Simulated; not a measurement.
B on the (111) surface of germanium (2x2 Ge adatom at T4; a constructed slab, bottom: 4 H on 4 bottom sites), one in a cell of 57 Å², started at the site 'over Ge at depth 1.5 Å'

Level of theory: PBE (plane waves to 420 eV, PAW).

Model: 38-atom slab, 13.7 Å thick at the start with caps and adatoms under the adsorbate (thin: gaps and levels are the slab's own), 3x3x1 mesh, Fermi-Dirac 0.01 eV, dipole correction, 20 atoms held, the rest relaxed; held to the start's symmetry, so lower structures may exist; spin-polarised, ending with about 0.9 μB a cell, a value that depends on the mesh; orders that need a larger cell were not tried, no spin-orbit, no U, no dispersion correction. The slab shows no gap over 0.04 eV on its mesh. At the end it is bonded to 3 Ge. In PBE it is, or lies within 0.03 eV of, the lowest of the starts that converged.

| Property | Result |
|---|---|
| energy of the end state, in which the adsorbate ended below the top plane of the host, against an atom of alpha boron | 2.04 eV |
| change of the step from the bottom to the top vacuum level, against the clean slab | 0.12 eV |
| energy released by relaxation | 1.88 eV |
| height of the binding atom over the mean of the host atoms within 0.3 Å of the top one | -0.884 Å |
| largest move of a host atom | 1.14 Å |
| caution | the clean host was not checked against rearrangement in a larger or rattled cell |
| caution | the host itself rearranges in this cell, so the energy holds part of a reconstruction |
| note | in the relaxation the adsorbate left its starting site by 1.4 Å |
| cost | around 2.1 core-hours (rough) |

A negative adsorption energy means that the adsorbate is more stable on the surface than in its reference.
